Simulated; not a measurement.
**Ti on the Si site (Ti_Si) (metastable 2H silicon carbide host)**

Calculation: PBE, PAW (plane waves to 420 eV). The supercell holds 96 host sites (3×2×2 repeats of the unit cell), with a 2×2×2 shifted k-point sampling for the final energies. Site at the start: the Si site. Finite-size correction: monopole term and site-potential alignment. Dielectric constants: PBE linear response of the host. Host gap at this level: 2.31 eV. Finite-size and sampling errors can reach tenths of an eV here. PBE underestimates the host's gap, which shifts levels and can delocalise carriers. Spin–orbit coupling is left out, and no Hubbard U is applied to the open shells. Each state is the lowest found from its start.

Formation energies E_f are given with the Fermi level at the valence-band maximum. Chemical conditions: C-rich (Δμ(Si) = -0.40 eV, Δμ(Ti) = -1.66 eV, bounded by rock-salt TiC; only phases computed here count, gases as isolated molecules at 0 K); Si-rich (Δμ(Si) = 0.00 eV, Δμ(Ti) = -1.70 eV, bounded by TiSi2 (Cmcm); only phases computed here count, gases as isolated molecules at 0 K). Reference phases: Si: silicon, Ti: hcp Ti.

```csv
charge,moment (μB),largest move off a lattice site (Å),image correction with alignment (eV),"E_f, C-rich (eV)","E_f, Si-rich (eV)"
+1*,quenched,0.14,–,–,–
0,not spin-polarised,0.14,0.00,2.32,2.75
−1†,1.0,0.20,0.08,–,–
```

* At this level the carrier isn't localised at the defect: at charge +1 holes occupy the valence band. Such a state is shallow or no state of the defect, and this cell gives it no level.

† Not settled in this cell, so no level is given: charge −1: level within 0.1 eV of a band edge or past it.

Starting moments that weren't kept: charge +1 began with 1 μB and ended with 0.0.

Flagged in the runs: a host whose relaxation on this sampling wasn't shown to rest.
